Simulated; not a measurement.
## H2O on the (110) surface of silicon (H on every dangling bond; a constructed slab, bottom: 2 Si), one in a cell of 42 Å², started at the site 'hollow H-H-H'

All values below come from PBE with D3(BJ) dispersion (plane waves to 420 eV, PAW).

Model: 35-atom slab, 12.1 Å thick at the start with caps and adatoms under the adsorbate (thin: gaps and levels are the slab's own), 3x4x1 mesh, Fermi-Dirac 0.01 eV, dipole correction, 16 atoms held, the rest relaxed; no symmetry held; no spin, no spin-orbit, no U. At the end no host atom lies within bonding distance. In D3-corrected PBE it is, or lies within 0.03 eV of, the lowest of the starts that converged.

```
Property                                                                                                                                         Result
--------------------------------------------------------------------------------------  ---------------------------------------------------------------
adsorption energy against H2O(g)                                                                                                               -0.15 eV
change of the step from the bottom to the top vacuum level, against the clean slab                                                             0.051 eV
energy released by relaxation                                                                                                                   0.30 eV
height of the binding atom over the mean of the host atoms within 0.3 Å of the top one                                                          1.988 Å
nearest host atoms of the binding atom                                                                            H at 2.77 Å, H at 2.88 Å, H at 3.22 Å
largest move of a host atom                                                                                                                      0.10 Å
note                                                                                    in the relaxation the adsorbate left its starting site by 0.6 Å
cost                                                                                                                       very roughly 18 core-minutes
```

A negative adsorption energy means that the adsorbate is more stable on the surface than in its reference.
